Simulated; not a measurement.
Take GaAs in the zinc blende structure (space group F-43m, No. 216) as the base.

GaAs is taken in the cubic space group F-43m (No. 216), the zinc blende structure, Pearson symbol cF8. Cell: a = 5.6667 Å, b = 5.6667 Å, c = 5.6667 Å, α = 90.00°, β = 90.00°, γ = 90.00°. As on 4c is coordinated by 4 Ga at 2.454 Å (tetrahedral). Ga on 4a is surrounded by 4 As at 2.454 Å (tetrahedral). (Neighbours: up to the widest gap in distance over summed covalent radii, below 1.35, at either atom; cation-cation and far metal-metal contacts left out.)
(The calculation used a cell of 2 atoms; values per cell refer to that cell.)

The other end (x = 1) is GaIr in the zinc blende structure (space group F-43m, No. 216; a hypothetical phase, not in the database extracts checked): 21.14 Å³/atom, gap zero; this end may not be an ambient phase.

All numbers come from plane-wave PAW DFT at the r2SCAN level (unnamed code 500 eV), no SOC.

Base values:

```
Quantity           Result
---------------  --------
Volume per atom  22.75 Å³
```

Modification: Ir replaces 33.3 % of the As, ordered in a cell of 6 atoms (starting symmetry Imm2) and fully relaxed.

Starting cell:

```yaml
crystal:
  lattice:
    - [0.00000, -2.81092, -2.81092]
    - [-5.62184, 0.00000, 0.00000]
    - [2.81092, 5.62184, -2.81092]
  atoms:
    - { symbol: As, position: [0.50000, 0.25000, 0.00000] }
    - { symbol: As, position: [0.83333, 0.58333, 0.66667] }
    - { symbol: Ir, position: [0.16667, 0.91667, 0.33333] }
    - { symbol: Ga, position: [0.00000, 0.00000, 0.00000] }
    - { symbol: Ga, position: [0.33333, 0.33333, 0.66667] }
    - { symbol: Ga, position: [0.66667, 0.66667, 0.33333] }
```

### Question
Predict the new mixing energy.

### Answer
The mixing energy is +0.04 eV/atom (to 0.01 eV only: unlike meshes or grids) (against an end that may be hypothetical).

### Question
How does this affect the volume per atom?

### Answer
The volume per atom drops by 0.263 Å³ to 22.48 Å³.

These are small ordered cells, not random alloys; other orderings at the same x differ. Spin-orbit coupling, missing from the scalar runs, can matter with Ir. Stability against distortions was not tested. The final runs are not spin-polarised. Gaps under 0.05 eV, about the width of the smearing, are given as zero. A zero or small gap of Ga3IrAs2 can be the functional's error rather than a property of the material.
